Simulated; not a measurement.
The slab is beta-cristobalite SiO2(100) with geminal silanols, 2x2 cell, lowest Si atoms H-capped and held; cell 10.3 x 10.3 Å; in-plane lattice constant set by hand; about 5 Å thick over the host's atoms, 20 atoms held. Calculation: PBE-D3(BJ) (plane waves to 420 eV, PAW). Sampling: 1x1x1 k points. The slab states were run without spin polarisation. Results hold for this slab, coverage and mesh. Energies are static: no zero-point or thermal part.

Step: H2O attacks the fragment of BCl3 (twice exchanged) and HCl forms, starting from the surface left by an earlier step (the surface fragment of BCl3 exchanges a second ligand with a neighbouring O-H group), after HCl has left. Start, atoms near the reaction:

```
atom    x (Å)   y (Å)  z (Å)
------  -----  ------  -----
Si(1)   0.280   5.491  5.751
Si(3)   5.277   5.534  5.742
O(36)   1.530  10.243  6.535
H(37)   1.534   9.362  6.958
O(40)   1.763   5.109  6.340
O(50)   4.032   5.860  6.725
B(a0)   2.715   5.765  7.105
Cl(a3)  2.128   7.270  8.065
O(c0)   2.830   4.566  8.553
H(c1)   2.095   4.824  9.141
H(c2)   2.573   3.703  8.171
```

An image on its path:

| atom | x (Å) | y (Å) | z (Å) |
|---|---|---|---|
| Si(1) | 0.377 | 5.471 | 5.710 |
| Si(3) | 5.347 | 5.499 | 5.747 |
| O(36) | 1.498 | 10.316 | 6.557 |
| H(37) | 1.494 | 9.481 | 7.064 |
| O(40) | 1.919 | 5.090 | 6.122 |
| O(50) | 4.154 | 5.624 | 6.866 |
| B(a0) | 2.860 | 5.264 | 7.087 |
| Cl(a3) | 2.360 | 7.891 | 8.336 |
| O(c0) | 2.515 | 5.058 | 8.448 |
| H(c1) | 2.370 | 6.560 | 8.693 |
| H(c2) | 1.598 | 4.740 | 8.530 |

Q: Which atoms feel the largest forces, and does the image come before the top or after it?

A: 
| atom | Fx | Fy | Fz (eV/Å) |
|---|---|---|---|
| H(c1) | 0.01 | 0.44 | -0.15 |
| Cl(a3) | 0.04 | 0.15 | 0.42 |
| B(a0) | 0.01 | -0.24 | 0.05 |
The image lies after the top, -0.14 eV over the start.

The cristobalite slab is an idealised model of a hydroxylated silica surface, not a relaxed bulk phase.
